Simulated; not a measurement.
Gap of an H-capped wurtzite ZnO nanowire along [0001], 12 atoms a period besides the caps at several levels, all on one geometry.

Levels: PBE (plane waves to 420 eV, PAW); r2SCAN (plane waves to 500 eV, PAW); HSE06. Unmarked values and the geometry are of the first. Mesh 1×1×6. No spin polarisation. One-dimensional cell, images about 11 Å apart. An idealised model, cut from the bulk lattice. Symmetry and one short period hold its shape; lower forms weren't sought. HSE06 ran on a 1×1×4 mesh and at PBE's edge points.

| level | gap (eV) |
|---|---|
| PBE | 4.83 |
| r2SCAN | 5.33 |
| HSE06 | (withheld) |

Question: Fill in the missing entries.

Answer: 
- HSE06, gap (eV): 6.28
